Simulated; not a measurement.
# By hand: formation energy of Mo_i in Mo (bcc, Im-3m)

This concerns the formation energy of Mo_i in Mo (bcc, Im-3m). Reaction: 17 Mo (bcc) → cell A.

A: a supercell of 16 sites of Mo (bcc, Im-3m) with Mo off the lattice sites (5 Mo at 2.13–2.52 Å); spin state with PBE: run without spin.

Method: PAW, neutral cells at 0 K with nuclei at rest, on structures from PBE. The program runs with its PAW set soft_1. Other levels take these structures. Both cells have the lattice of bulk Mo relaxed with PBE. In cell A only the atoms were relaxed, so the extra atom leaves it compressed, which raises the formation energy. At other levels the bulk can be strained too, which adds to the spread. A dispersion term (D3(BJ), or D4 for r2SCAN) was computed beside these levels and is taken off wherever the name lacks it. Space groups of crystals are read within 0.01 Å. The cell is small for its defects, so this is a dense periodic array of self-interstitials rather than an isolated defect. Cell A has symmetry Cmmm within 0.02 Å and got no random move, so less symmetric positions, which may lie lower, weren't tried.

Total energies of the cells in eV, at zero smearing width. They compare only within one column; the weights balance every element.

```
cell        atoms  weight           PBE     r2SCAN+D4
----------  -----  ------  ------------  ------------
A: Mo:Mo_i     17      +1  -84243.59886  -84443.86932
Mo (bcc)       16  −17/16  -79296.86600  -79485.11111
```

PBE: (-84243.59886) − 17/16 × (-79296.86600) = 9.321 eV.

r2SCAN+D4: (-84443.86932) − 17/16 × (-79485.11111) = 9.061 eV.
